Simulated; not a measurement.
Phonon-limited resistivity of BaZn (Pm-3m) against temperature in μΩ·cm, PBEsol, DFPT electron-phonon coupling, linearised Boltzmann equation, harmonic crystal at a fixed cell.

```json
[
 {"T": "50 K", "ρ": "2.71"},
 {"T": "77 K", "ρ": "5.27"},
 {"T": "100 K", "ρ": "7.33"},
 {"T": "150 K", "ρ": "?"},
 {"T": "200 K", "ρ": "?"},
 {"T": "250 K", "ρ": "19.9"},
 {"T": "273 K", "ρ": "21.8"},
 {"T": "300 K", "ρ": "24.0"},
 {"T": "350 K", "ρ": "?"},
 {"T": "400 K", "ρ": "32.2"},
 {"T": "500 K", "ρ": "40.5"}
]
```

Q: Fill in the missing entries.

A: 
- 150 K, ρ: 11.6
- 200 K, ρ: 15.8
- 350 K, ρ: 28.1

A metal at this level (no band gap). Only scattering by harmonic phonons is included (no impurities, grain boundaries, electron-electron scattering or thermal expansion). Spin-orbit coupling is left out. The squared frequency of the phonon mode least converged on the k mesh is uncertain by 25 %. Halving the electron mesh (20x20x20) moves the resistivity by up to 1.8 %. Smearing 0.20 eV; phonons on a 4x4x4 q mesh, which this run doesn't test and which matters most at low temperature.

Computed structure, not matched to a measured one here, so possibly hypothetical: BaZn (Pm-3m).
